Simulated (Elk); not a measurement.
What a tighter setting buys: rgkmax, SrGa₂ (P6/mmm, 3 atoms in the cell)

```
CELL_PARAMETERS angstrom
      4.30786     0.00000     0.00000
     -2.15393     3.73072     0.00000
      0.00000     0.00000     4.80054
ATOMIC_POSITIONS crystal
  Sr 0.00000 0.00000 0.00000
  Ga 0.33333 0.66667 0.50000
  Ga 0.66667 0.33333 0.50000
```

Computed with PBEsol, all-electron FP-LAPW, Elk's shipped species files, APW+lo basis with extra local orbitals run with Elk.

Base settings: xctype = 22; rgkmax = 7.5; stype = 0; swidth = 0.00999582 Ha; ngridk = 5 5 4; gmaxvr = 16 1/bohr; nxlo = 2; lorbcnd = true; rmtscf = 0.92; lmaxi = 2.

Misses are taken against the tightest run, 10.61, which need not be fully converged itself. The energy is the total energy (no entropy term) per atom.

Core times come from one kind of shared machine and are given to one figure; runs under 30 s give none.

The starting cell comes from a database of computed structures (which also holds hypothetical and non-ambient phases and stackings), without a prior relaxation at this level. Values depend on the basis (sphere radii, cutoffs, local orbitals), which need not be converged.

The runs (rgkmax): 4.74 | 5.3 | 5.81 | 6.27 | 6.71 | 7.12 | 7.5 | 8.04 | 8.55 | 9.19 | 9.92 | 10.61.

Question: Which is the coarsest setting among those run that, with all tighter ones, holds the energy within 20 meV/atom of the reference, and what does it save?

Answer: 9.19, off by 8.5 meV/atom; its saving against the reference is no more than about a factor of 2 in time.

Question: Which is the coarsest setting among those run that, with all tighter ones, holds the energy within 5 meV/atom of the reference, and what does it save?

Answer: 9.92, off by 2.0 meV/atom; its saving against the reference is no more than about a factor of 2 in time.

```
rgkmax  energy less reference (meV/atom)  core time / reference (rough)
------  --------------------------------  -----------------------------
4.74                             3096.89                              –
5.3                              1728.93                              –
5.81                              969.28                              –
6.27                              573.47                              –
6.71                              328.69                              –
7.12                              189.67                              –
7.5                               113.95                              –
8.04                               53.41                              –
8.55                               24.40                              –
9.19                                8.51                            0.5
9.92                                2.02                            0.7
10.61                               0.00                              1
```
